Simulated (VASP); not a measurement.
## TiN: transverse stress against strain

TiN (rock salt, Fm-3m, 9.105 Å³/atom and stress up to 0.08 GPa in the relaxed cell, cube axes along x, y and z) under an equal strain ε along x and y, with z held. LDA in VASP (plane waves, PAW), 600 eV, 18×18×18 Γ-centred mesh, Methfessel-Paxton smearing 0.10 eV; ions are relaxed, or left where forces stay under 0.02 eV/Å, within the symmetry of each cell. Stress is positive for a compressed cell.

Here s stands for strain and y for stress zz.

```
strain (%)  stress zz (GPa)
----------  ---------------
-1.50                  4.03
-1.00                  2.59
-0.50                  1.22
0.00                  -0.08
0.50                  -1.34
1.00                  -2.58
1.50                  -3.81
3.00                      ?
```

Q: Fit y against s with a straight line, and predict the withheld value at s = 3.00.

A: Means: s 0, y 0.004. About the means, the sum of products is -18.210 and the sum of squares of s is 7.0000; the slope is their ratio. Least squares gives y = 0.004 - 2.6014·s. Residuals (row less fit): 0.124, -0.015, -0.085, -0.084, -0.043, 0.017, 0.088; standard error 0.089 (degrees of freedom: 5). The slope gives the elastic constant 2C12 = about 260 GPa. At the withheld row, y = 0.004 - 2.6014 × 3.0 = -7.800 GPa. The calculation gives -7.41 GPa, 0.390 GPa above the prediction (3.4 % of the range of y in the table). The row lies outside the fitted rows, so this is an extrapolation. From the scatter of the fitted rows alone, a prediction at this place has a standard error of 0.139 GPa, so the miss is 2.8 times that.

A polynomial of degree 2 through the 12 other runs of the series gives -7.27 there. In a metal these values are sensitive to mesh and smearing; energies are taken to zero smearing, stresses follow the free energy. The runs aren't spin-polarised. For TiN: the electron count is odd and the run is not spin-polarised, which forces a metal. Rows are the converged runs of the series near zero and its far end, less any whose ions stayed unrelaxed beside relaxed ones; series whose fitted rows scatter by over a few per cent of the range, as at a crossing or softening among them, aren't shown in this form. Most that stay on the fit to the last digits aren't either.
